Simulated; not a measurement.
The parent structure is SnO in the litharge type structure (space group P4/nmm, No. 129; a = 3.837 Å, c = 4.759 Å). Axes: x, y, z lie along a, b, c of the conventional cell.

Calculations: unnamed code, PBE-D3(BJ), PAW, cutoff 420 eV, no spin-orbit coupling.

One change was made to it. Results:

```tsv
quantity	base	after
largest internal atomic displacement	–	0.128 Å
gap character	absent	indirect, M–Γ (71 % along) → M
band gap	zero	1.14 eV
energy relative to the base (free energy F)	0 meV/atom	+66 meV/atom
```

**Question.** Which of these changes matches the shifts?
A) 2 GPa uniaxial compression along x
B) 3 GPa uniaxial compression along x
C) tensor shear ε_yz = +1.38 %
D) isotropic strain +5.69 %

**Answer.** D, isotropic strain +5.69 %. For comparison, the band gap in the other runs: 2 GPa uniaxial compression along x gives zero; 3 GPa uniaxial compression along x gives zero; tensor shear ε_yz = +1.38 % gives zero.

Relaxations keep the symmetry that start and load share; stability was not tested. So far from ambient conditions the real material may have changed phase. Real SnO is a semiconductor with a small indirect gap at ambient conditions; the zero gap of the base is an error of this level of theory, so the zero gaps under small strains and stresses aren't to be taken as real either. Labels are those of the standard path for the cell's own space group.
